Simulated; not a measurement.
Consider InSb in the zinc blende structure (space group F-43m, No. 216).

```
InSb
1.0
    0.00000     3.27796     3.27796
    3.27796     0.00000     3.27796
    3.27796     3.27796     0.00000
Sb In
1 1
Direct
  0.75000   0.75000   0.75000
  0.00000   0.00000   0.00000
```

Cartesian axes are those of the cell as printed.

All numbers come from DFT with r2SCAN, PAW potentials and a 500 eV plane-wave cutoff, no SOC.

Before the change:

| Quantity | Value |
|---|---|
| Pressure | 0.0 GPa |
| Volume per atom | 35.22 Å³ |
| Valley order | Γ 0.02 eV; L along ⟨111⟩ 0.77 eV; a point along ⟨100⟩, about 0.8 Å⁻¹ from Γ 1.48 eV |

Now apply this change: compressive biaxial strain of 0.78 % in the plane normal to [001], as in epitaxy on a mismatched substrate; the out-of-plane cell vector and the atoms relax.

**Question.** How does this affect the pressure?

**Answer.** The pressure (mean of the normal stresses, compression positive) goes from zero to 0.3 GPa.

**Question.** Predict the new volume per atom.

**Answer.** The volume per atom falls by 0.26 Å³ (35.22 Å³ → 34.96 Å³).

**Question.** Predict the new valley order.

**Answer.** The valley order (the lowest conduction-band minima on the path, energy above the VBM, named in the base's zone) goes from Γ 0.02 eV; L along ⟨111⟩ 0.77 eV; a point along ⟨100⟩, about 0.8 Å⁻¹ from Γ 1.48 eV to Γ 0.04 eV; L along [111] 0.76 eV; a point along [010], about 0.8 Å⁻¹ from Γ 1.40 eV; a point along [001], about 0.8 Å⁻¹ from Γ 1.52 eV.

**Question.** Estimate the effect on the energy relative to the base.

**Answer.** The energy grows by 0.9 meV/atom.

With Sb present, leaving out spin-orbit coupling can change the band edges. No phonon test of stability was made. All final runs are without spin polarisation. The gaps at Γ, 0.02 and 0.04 eV, are smaller than the smearing width of 0.05 eV.
